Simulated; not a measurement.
Start from GaN in the zinc blende structure (space group F-43m, No. 216; a = 4.498 Å).

Structures relaxed with plane-wave PAW DFT at the PBEsol level (unnamed code 420 eV), without spin-orbit coupling.

Base:

Simulated powder pattern, Mo Kα, λ = 0.71073 Å (kinematic, ideal powder, no thermal factors, no anomalous dispersion; the 8 strongest lines at most, above 2 %, up to 2θ = 40°):

```csv
2θ (°),I/Imax (%),hkl
15.73,100,(111)
18.18,34,(200)
25.82,48,(220)
30.38,44,(311)
31.77,9.3,(222)
36.84,6.9,(400)
```

Now apply this change: full substitution Ga → In; the structure is relaxed again.

After the change:

Simulated powder pattern, Mo Kα, λ = 0.71073 Å (kinematic, ideal powder, no thermal factors, no anomalous dispersion; the 8 strongest lines at most, above 2 %, up to 2θ = 40°):

```tsv
2θ (°)	I/Imax (%)	hkl
14.18	100	(111)
16.39	40	(200)
23.26	46	(220)
27.34	47	(311)
28.58	11	(222)
33.13	7.4	(400)
36.20	19	(331)
37.17	15	(420)
```

The indices refer to each structure's own conventional cell; one index is shown for lines that coincide.

No phonon test of stability was made. All final runs are without spin polarisation. This is not the structure that InN has at room temperature and ambient pressure. This is not the structure that GaN has at room temperature and ambient pressure.
